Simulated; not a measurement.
# NbN: Be on a Nb site, symmetric start

Take a 16-atom supercell of NbN in the rock salt structure (space group Fm-3m, No. 225; a = 4.411 Å) at its relaxed geometry as the base.

The change: one Nb atom is replaced by Be, atoms relaxed at fixed cell.

Computed with r2SCAN, no spin-orbit coupling. k-mesh 7×7×7 (Γ-centred); smearing 0.05 eV (Fermi–Dirac).

The pressure shrinks by 12.5 GPa (0.1 GPa → -12.4 GPa) and the energy gained by relaxation is 0.77 eV. The largest displacement of a host atom from its site in the perfect cell amounts to 0.15 Å and the mean distance from the defect site to its nearest host atoms decreases by 0.15 Å to 2.06 Å.

The cell is small, so the values are those of an ordered compound at a high defect concentration; dilute-limit values will differ. The defect started on the symmetric site and kept its symmetry, so it may sit on a saddle. All final runs are without spin polarisation. The defect cell is not spin-polarised.
